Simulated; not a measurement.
# The (31-43) surface of hcp Zr in its 1x1 cell, outermost plane spacing 0.12 Å in the ideal cut

These are PBE (plane waves to 420 eV, PAW) values and carry that method's errors.

Model: 30-atom slab, 10.0 Å thick at the start (thin: gaps and levels are the slab's own), 6x4x1 mesh, Fermi-Dirac 0.1 eV, dipole correction, all atoms relaxed; held to the start's symmetry, so lower structures may exist; no spin, no spin-orbit, no U.

The surface energy (mean of both faces) is 1.69 J/m² and the surface energy before relaxation comes out as 1.82 J/m². The work function of the top face is 3.61 eV and the energy released by relaxation is 1.04 eV. The cost comes out as around 30 core-minutes (rough).
